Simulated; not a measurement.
InP: response to strain

Take InP in the zinc blende structure (space group F-43m, No. 216; a = 5.9070 Å) as the base. Axes: x, y, z lie along the cube axes.

Strains are applied to the cell and any free atomic positions relax; under biaxial strain the out-of-plane vector relaxes too.

Computed with DFT with r2SCAN, PAW potentials and a 500 eV plane-wave cutoff, spin-orbit coupling left out.

Notes on the quantities. in-plane stress: mean in-plane stress (compression positive).

| variant | ratio −ε⊥/ε∥ | in-plane stress | electron mass | shortest interatomic distance |
|---|---|---|---|---|
| base | – | – | 0.074 mₑ (at Γ) | 2.558 Å |
| biaxial strain +0.50 %, plane normal [001], relaxed out of plane | – | [?] | 0.072 mₑ (at Γ) | 2.562 Å |
| biaxial strain +1.00 %, plane normal [001], relaxed out of plane | 1.10 | -0.9 GPa | 0.067 mₑ out of plane, 0.071 mₑ in plane (at Γ) | 2.566 Å |
| biaxial strain +1.50 %, plane normal [001], relaxed out of plane | 1.10 | -1.3 GPa | 0.064 mₑ out of plane, 0.070 mₑ in plane (at Γ) | 2.570 Å |
| biaxial strain +2.00 %, plane normal [001], relaxed out of plane | [?] | -1.8 GPa | 0.061 mₑ out of plane, 0.069 mₑ in plane (at Γ) | 2.573 Å |
| biaxial strain +2.50 %, plane normal [001], relaxed out of plane | 1.12 | -2.2 GPa | 0.058 mₑ out of plane, 0.068 mₑ in plane (at Γ) | 2.577 Å |
| biaxial strain +3.00 %, plane normal [001], relaxed out of plane | 1.12 | -2.5 GPa | 0.055 mₑ out of plane, 0.067 mₑ in plane (at Γ) | 2.581 Å |

Problem. What belongs in the blanks?

Solution. 
- biaxial strain +0.50 %, plane normal [001], relaxed out of plane, in-plane stress: -0.5 GPa
- biaxial strain +2.00 %, plane normal [001], relaxed out of plane, ratio −ε⊥/ε∥: 1.11

The levels and masses belong to the bands next to the band gap. Effective masses come from finite differences of ±0.01 Å⁻¹. No phonon test of stability was made.
